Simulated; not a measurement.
# Several settings converged on MnRh (P4mm, 2 atoms in the cell)

```
CELL_PARAMETERS angstrom
      3.03657     0.00000     0.00000
      0.00000     3.03657     0.00000
      0.00000     0.00000     3.03657
ATOMIC_POSITIONS crystal
  Mn 0.00000 0.00000 0.01647
  Rh 0.50000 0.50000 0.50000
```
Moments meant for the start (each program seeds them in its own way; μB, in the order of the atoms Mn Rh): 4.0 1.0.

Base method: PBEsol, default PAW files made with PBE (plane waves).

Base settings: basis.ecutwfc = 420 eV; kpoints.mp_grid.grid = 11 11 11; hamiltonian.xc = pbesol; hamiltonian.pseudopotentials = {kind: paw} (the program's default PAW files); magnetization.spin_polarized = true; scf.occupations.method = gaussian; scf.occupations.width = 0.1 eV.

The count of work is k-points × plane waves × bands × iterations; it is no time. Core times come from one kind of shared machine, to one figure; runs under 30 s give none.

**The k-point mesh**

The second cell is the first with its lattice scaled by 0.98.

Only quantities that move along the ladder and can be compared are tabulated.

The magnetic state is not the same in all runs (site moments differ, or a search went on to a lower state), so steps between rows are not convergence errors alone.

| kpoints.mp_grid.grid | free energy less the last step's (meV/atom) | energy of the compressed cell less the first (meV/atom) | pressure (GPa) | largest difference of a force vector from the last step's (eV/Å) | net moment (μB/atom) | count of work / last |
|---|---|---|---|---|---|---|
| 2 2 2 | 1141.53 | 33.37 | 0.45 | 0.064 | 1.856 | 0.016 |
| 3 3 3 | -152.14 | -23.20 | -10.17 | 0.007 | 2.000 | 0.0099 |
| 4 4 4 | 62.76 | -17.63 | -9.11 | 0.047 | 2.047 | 0.036 |
| 6 6 6 | 1.83 | -18.05 | -8.90 | 0.035 | 2.068 | 0.073 |
| 8 8 8 | 2.37 | -16.35 | -8.72 | 0.018 | 2.059 | 0.14 |
| 10 10 10 | -2.99 | -17.28 | -8.87 | 0.014 | 2.053 | 0.23 |
| 11 11 11 | 1.80 | -17.52 | -8.96 | 0.003 | 2.026 | 0.25 |
| 14 14 14 | -0.62 | -17.46 | -8.86 | 0.001 | 2.046 | 0.57 |
| 19 19 19 | 0.00 | -17.58 | -8.86 | 0.000 | 2.044 | 1.0 |

Coarsest kpoints.mp_grid.grid that holds the free energy within 2 meV/atom of the last step, with all finer ones: 11 11 11, at 0.25 of the last step's count of work; the step before is off by 3.0 meV/atom.

Coarsest kpoints.mp_grid.grid that holds the pressure within 1 GPa of the last step, with all finer ones: 4 4 4, at 0.036 of the last step's count of work; the step before is off by 1.3 GPa.

Coarsest kpoints.mp_grid.grid that holds the energy of the compressed cell less the first within 2 meV/atom of the last step, with all finer ones: 4 4 4, at 0.036 of the last step's count of work; the step before is off by 5.6 meV/atom.

The energy difference between the two cells stays within 1 meV/atom of the last step's from 10 10 10 on, the total only from 14 14 14 on: much of the error is common to both cells and cancels.

**The k-point mesh at a smearing width of 0.3 eV**

In this ladder: scf.occupations.width = 0.3 eV.

Only quantities that move along the ladder and can be compared are tabulated.

| kpoints.mp_grid.grid | free energy less the last step's (meV/atom) | pressure (GPa) | largest difference of a force vector from the last step's (eV/Å) | net moment (μB/atom) | count of work / last | core time / last (rough) |
|---|---|---|---|---|---|---|
| 4 4 4 | 63.71 | -8.80 | 0.017 | 2.030 | 0.025 | – |
| 5 5 5 | -18.66 | -9.16 | 0.012 | 1.997 | 0.025 | – |
| 6 6 6 | 4.87 | -8.62 | 0.017 | 2.059 | 0.051 | – |
| 8 8 8 | 0.32 | -8.43 | 0.000 | 2.058 | 0.10 | – |
| 12 12 12 | -0.77 | -8.61 | 0.000 | 2.041 | 0.27 | 0.3 |
| 17 17 17 | 0.03 | -8.59 | 0.000 | 2.040 | 0.56 | 0.5 |
| 21 21 21 | 0.00 | -8.60 | 0.000 | 2.040 | 1.0 | 1 |

Coarsest kpoints.mp_grid.grid that holds the forces within 0.005 eV/Å of the last step, with all finer ones: 8 8 8, at 0.10 of the last step's count of work; the step before is off by 0.017 eV/Å.

Coarsest kpoints.mp_grid.grid that holds the pressure within 0.1 GPa of the last step, with all finer ones: 12 12 12, at 0.27 of the last step's count of work and about 0.3 of the last step's time; the step before is off by 0.17 GPa.

**The width of cold smearing**

In this ladder: kpoints.mp_grid.grid = 18 18 18; scf.occupations.method = cold.

Narrow widths need finer meshes than wide ones, so the last steps can hold mesh noise.

Only quantities that move along the ladder and can be compared are tabulated; pressure and forces are left out, as mesh noise rules them at narrow widths.

| scf.occupations.width | free energy less the last step's (meV/atom) | net moment (μB/atom) | core time / last (rough) |
|---|---|---|---|
| 0.5 eV | 9.75 | 2.021 | 1 |
| 0.3 eV | 2.56 | 2.036 | 1 |
| 0.2 eV | 1.23 | 2.040 | 1 |
| 0.1 eV | 0.00 | 2.040 | 1 |

State of the free energy at the end of the ladder: still drifting one way, by 2.6 meV/atom over the last two steps, so the last step is no safe reference.

Widest scf.occupations.width that holds the net moment within 0.01 μB/atom of the last step, with all finer ones: 0.3 eV; the step before is off by 0.019 μB/atom.

On the base run: the starting cell comes from a database of computed structures (which also holds hypothetical and non-ambient phases and stackings), without a prior relaxation at this level. Its lattice was rescaled by up to half a per cent. One atom was moved a little off its site on purpose. The magnetic order is the one reached from the typed start; others were not searched systematically. In the base run, with a pressure of about -9 GPa the cell is away from its equilibrium volume at this level. The program's pressure includes its estimate of the finite-basis (Pulay) stress.

Left out of this page: 2 runs of the series outside the window shown, repeating another row's setting, or not comparable; 1 run of the series unsound by tests on forces, stress, charge or solver warnings.

Keys are those of the program.
